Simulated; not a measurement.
The reference is WC (space group P-6m2, No. 187; a = 2.913 Å, c = 2.835 Å; relaxed with 0.1 eV smearing). Axes: x lies along a and z along c of the hexagonal cell.

Method: r2SCAN, no SOC.

Strains are applied to the cell and any free atomic positions relax.

One change was made to it. Results:

The energy rises by 3.2 meV/atom; the shortest interatomic distance rises by 0.0092 Å (2.199 Å → 2.209 Å); the band gap remains zero.

What was done to the base?
A) uniaxial strain ε_zz = +0.50 %
B) uniaxial strain ε_zz = +1.00 %
C) uniaxial strain ε_zz = +2.50 %
D) uniaxial strain ε_zz = +3.00 %

B, uniaxial strain ε_zz = +1.00 %. For comparison, the energy relative to the base in the other runs: uniaxial strain ε_zz = +0.50 % gives +0.8 meV/atom; uniaxial strain ε_zz = +2.50 % gives +19 meV/atom; uniaxial strain ε_zz = +3.00 % gives +27 meV/atom.

No phonon test of stability was made. The final runs are not spin-polarised.
